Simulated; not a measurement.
Unnamed-code run on SrBi3 (Pm-3m, 4 atoms in the cell): self-consistent single point.

Method of the run: PBEsol with spin-orbit coupling, PAW files made with PBE (plane waves; the unnamed code).

```yaml
crystal:
  lattice:
    - [5.04969, 0.00000, 0.00000]
    - [0.00000, 5.04969, 0.00000]
    - [0.00000, 0.00000, 5.04969]
  atoms:
    - { symbol: Sr, position: [0.00000, 0.00000, 0.00000] }
    - { symbol: Bi, position: [0.50000, 0.50000, 0.00000] }
    - { symbol: Bi, position: [0.00000, 0.50000, 0.50000] }
    - { symbol: Bi, position: [0.50000, 0.00000, 0.50000] }
```

Reference input (self-consistent single point, DFT, PBEsol, plane waves, PAW files made with PBE): kpoints.mp_grid.grid = 5 5 5; hamiltonian.xc = pbesol; hamiltonian.pseudopotentials = {kind: paw} (the program's default PAW files); scf.occupations.method = gaussian; scf.occupations.width = 0.0073 Ry. This run's input differs from it in these lines:

Unnamed-code input:
```diff
@@ -14,3 +14,6 @@
   xc: pbesol
-  pseudopotentials: { paw: { folder: ./paw }, kind: paw }
+  pseudopotentials: { paw: { folder: ./paw }, kind: paw_fr }
+magnetization:
+  noncollinear: true
+  spin_orbit: true
 scf:
```

Output (repeated stretches shortened):

```
SCF iter   1: F=—  HF=-40352.493712 eV  |F-HF|=—  |Δ(HF+E_count)|=         —  Δρ=2.94e-2  dr2=4.05e0  dr2_m=0.00e0 (ungated)  ethr=3.10e-3  |M|=0.00e0 ∫|m|=0.00e0 μB  |m|>n=0.0e0 m-floor=0.0e0 τ_xc=0.0e0  β_m=0.30  ⟨swp⟩=10.9  Hψ=1815  notcnv=0
all-band conjugate gradients solve this SCF's bands
preconditioner: auto → Resta (q_TF=auto, 2.368 Å⁻¹)
   [... lines left out ...]
SCF iter   7: F=—  HF=-40351.145262 eV  |F-HF|=—  |Δ(HF+E_count)|=   6.78e-5  Δρ=1.01e-5  dr2=2.39e-7  dr2_m=0.00e0 (ungated)  ethr=2.01e-8  |M|=0.00e0 ∫|m|=0.00e0 μB  |m|>n=0.0e0 m-floor=0.0e0 τ_xc=0.0e0  β_m=0.97  ⟨swp⟩=2.0  Hψ=410  notcnv=0  defer=42
SCF iter   8: F=-40351.145262 eV  HF=-40351.145262 eV  |F-HF|=1.16e-10  |Δ(HF+E_count)|=   2.76e-8  Δρ=1.37e-6  dr2=1.60e-9  dr2_m=0.00e0 (ungated)  ethr=1.82e-10  |M|=0.00e0 ∫|m|=0.00e0 μB  |m|>n=0.0e0 m-floor=0.0e0 τ_xc=0.0e0  ⟨swp⟩=14.4  Hψ=1558  notcnv=0
SCF 1 converged in 8 iterations: F = -40351.145262 eV  dr2 = 1.60e-9
Magnetization: |M| = 0.0000 μB,  M = (+0.0000, +0.0000, +0.0000) μB
Absolute magnetization: 0.0000 μB (∫|m|)
  site 0: m = (+0.0000, +0.0000, +0.0000) μB, |m| = 0.0000 μB  (R = 1.47 Å)
  site 1: m = (+0.0000, +0.0000, +0.0000) μB, |m| = 0.0000 μB  (R = 1.47 Å)
  site 2: m = (+0.0000, +0.0000, +0.0000) μB, |m| = 0.0000 μB  (R = 1.47 Å)
  site 3: m = (+0.0000, +0.0000, +0.0000) μB, |m| = 0.0000 μB  (R = 1.47 Å)
Free energy (F): -40351.145262 eV
Internal energy: -40351.125831 eV  (E = F + TS)
E sigma→0 (E₀):  -40351.135546 eV
Entropy (-TS):   -0.019431 eV (-4.858 meV/atom)
Fermi energy:    10.576707 eV
--- Forces (eV/Å), atoms counted from 1 ---
  atom   1  Sr    -0.00000000     0.00000000     0.00000000
   [... zero for the other atoms too ...]
--- Stress (GPa, compression-positive) ---
       -0.973657       0.000000       0.000000
        0.000000      -0.973657       0.000000
        0.000000       0.000000      -0.973657
  P = ⅓ Tr σ = -0.9737 GPa (-9.737 kbar)
  The stress holds the Pulay correction. Without it, at fixed plane waves, as pw.x and ABINIT print it: P = -1.0320 GPa
```

The run converged in 8 iterations. Against the reference run the pressure goes from -1.74 to -0.97 GPa.

The starting cell comes from a database of computed structures (which also holds hypothetical and non-ambient phases and stackings), without a prior relaxation at this level. Its lattice was rescaled by a random factor within 2.5 % of one. The unnamed code's pressure includes its estimate of the finite-basis (Pulay) stress.
